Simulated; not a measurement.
A computed series for Ti: response to strain

The parent structure is Ti in the hcp (Mg type) structure (space group P6_3/mmc, No. 194; relaxed with 0.1 eV smearing).

```yaml
crystal:
  lattice:
    - [2.93978, 0.00000, 0.00000]
    - [-1.46989, 2.54593, 0.00000]
    - [0.00000, 0.00000, 4.65400]
  atoms:
    - { symbol: Ti, position: [0.33333, 0.66667, 0.75000] }
    - { symbol: Ti, position: [0.66667, 0.33333, 0.25000] }
```

Cartesian axes are those of the cell as printed.

Strains are applied to the cell and any free atomic positions relax.

Computed with PBE (PAW, scalar-relativistic without spin-orbit coupling).

Notes on the quantities. energy relative to the base: free energy F; pressure: mean of the normal stresses, compression positive.

```tsv
case	energy relative to the base	space group	pressure	shortest interatomic distance
base	0 meV/atom	P6_3/mmc (No. 194)	0.0 GPa	2.880 Å
isotropic strain −4.10 %	+102 meV/atom	P6_3/mmc (No. 194)	17.4 GPa	2.762 Å
uniaxial strain ε_xx = −0.26 %	+0.1 meV/atom	Cmcm (No. 63)	0.3 GPa	2.877 Å
uniaxial strain ε_yy = −2.28 %	[?]	Cmcm (No. 63)	[?]	[?]
```

Fill in the withheld entries from the trend.


- uniaxial strain ε_yy = −2.28 %, energy relative to the base: +4.8 meV/atom
- uniaxial strain ε_yy = −2.28 %, pressure: 2.6 GPa
- uniaxial strain ε_yy = −2.28 %, shortest interatomic distance: 2.861 Å

Whether these cells are dynamically stable was not tested. All final runs are without spin polarisation.
